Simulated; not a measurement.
GaSb: energy against volume

GaSb (zinc blende, F-43m, 29.985 Å³/atom at rest, cube axes along x, y and z) under an equal strain ε along all three axes. PBE in a plane-wave DFT program (PAW, default set), 420 eV, 13×13×13 Γ-centred mesh, Fermi-Dirac smearing 0.05 eV; ions are relaxed within the symmetry of each cell.

Here V stands for volume and E for E less E0.

```
volume (Å³/atom)  E less E0 (meV/atom)  pressure (GPa)
----------------  --------------------  --------------
27.367                               ?               ?
28.222                           16.34            3.14
28.656                            9.04            2.27
29.094                            3.96            1.46
29.537                            0.98            0.71
29.985                            0.00            0.01
30.437                            0.91           -0.64
30.894                            3.61           -1.24
31.355                            7.99           -1.79
31.820                           13.95           -2.30
```

**Question.** Fit E against V with the third-order Birch-Murnaghan form, a cubic in V^(-2/3), and predict the withheld value at V = 27.367.

**Answer.** With u = V^(-2/3) - 0.1037, the rows have u = 0.0041801, 0.0030881, 0.0020136, 0.0009540, -0.0000910, -0.0011194, -0.0021335, -0.0031315, -0.0041136. Least squares gives E = 0.011 + 176.9·u + 879492·u² + 3072952·u³. Residuals (row less fit): -0.002, 0.005, 0.002, -0.003, -0.002, -0.001, 0.003, 0.003, -0.002; standard error 0.004 (degrees of freedom: 5). Its minimum lies at u = -0.0001006, so V0 = (0.1035994)^(-3/2) = 29.99. There d²E/du² = 1757000 and d³E/du³ = 1.844e7, so B0 = (4/9) × 29.99^(-7/3) × 1757000 × 0.160218 = 44.8 GPa (the last factor turns the table's units into GPa). At the withheld row, u = 0.0064155, so E = 0.011 + 176.9 × 0.0064155 + 879492 × 0.0064155² + 3072952 × 0.0064155³ = 38.156 meV/atom. The calculation gives 38.13 meV/atom, 0.026 meV/atom below the prediction (0.1 % of the range of E in the table). The row lies outside the fitted rows, so this is an extrapolation. The fitted rows scatter only by rounding.

This level leaves no gap over 0.05 eV at strain -1.50, -1.00, -0.50, 0.00, 0.50, 1.00, 1.50, 2.00 %, where the mesh may be coarse. Other structures, which can take over under pressure, weren't tried. Rows are the converged runs of the series near zero and its far end; series whose fitted rows scatter by over a few per cent of the range, as at a crossing or softening among them, aren't shown in this form.
